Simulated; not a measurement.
## Step by step: energy of one form of Si over another

Subject: the energy of one form of Si over another. The value is E(A) − E(B), in meV per atom.

A: Si (Cmcm), 12 atoms in the cell; this is the open-framework allotrope of silicon, made by removing the sodium from a sodium–silicon compound.
```yaml
crystal:
  lattice:
    - [-3.85187, 0.00000, 0.00000]
    - [1.92594, -5.37614, 0.00000]
    - [0.00000, 0.00000, 12.74968]
  atoms:
    - { symbol: Si, position: [0.75719, 0.51439, 0.55469] }
    - { symbol: Si, position: [0.24281, 0.48561, 0.05469] }
    - { symbol: Si, position: [0.75719, 0.51439, 0.94531] }
    - { symbol: Si, position: [0.24281, 0.48561, 0.44531] }
    - { symbol: Si, position: [0.42870, 0.85739, 0.34277] }
    - { symbol: Si, position: [0.57130, 0.14261, 0.84277] }
    - { symbol: Si, position: [0.42870, 0.85739, 0.15723] }
    - { symbol: Si, position: [0.57130, 0.14261, 0.65723] }
    - { symbol: Si, position: [0.97145, 0.94290, 0.59051] }
    - { symbol: Si, position: [0.02855, 0.05710, 0.09051] }
    - { symbol: Si, position: [0.97145, 0.94290, 0.90949] }
    - { symbol: Si, position: [0.02855, 0.05710, 0.40949] }
```

B: Si (Fd-3m), 34 atoms in the primitive cell; this is the empty type-II clathrate framework, not diamond silicon, which has the same space group. Conventional cell: a = b = c = 14.7445 Å, α = β = γ = 90.00°.

Setting: static, neutral cells (PAW) whose structures rest at the PBE level. The program runs with its default PAW set. Other levels take these structures. The lattices are those relaxed with PBE, so at other levels the solids can be strained. Larger cells are relaxed from a start prepared with the learned potential CHGNet, on a coarser mesh till forces fall under 0.03 eV/Å, which some starts already meet. A dispersion term (D3(BJ), or D4 for r2SCAN) was computed beside these levels and is taken off wherever the name lacks it.

Total energies of the cells in eV, at zero smearing width. They compare only within one column; the weights balance every element.

```
cell           atoms  weight        r2SCAN
-------------  -----  ------  ------------
A: Si (Cmcm)      12   +17/6   -7667.46281
B: Si (Fd-3m)     34      −1  -21725.44789
```

r2SCAN: 17/6 × (-7667.46281) − (-21725.44789) = 0.970 eV; dividing by 34 atoms gives 29 meV/atom.

What follows from the r2SCAN value: Against the thermal energy at 300 K, k_BT = 25.9 meV, the difference of 28.5 meV per atom is 1.1 k_BT. To turn the order at 1000 K, where k_BT = 86.2 meV, the higher one would need 0.33 k_B per atom more entropy.
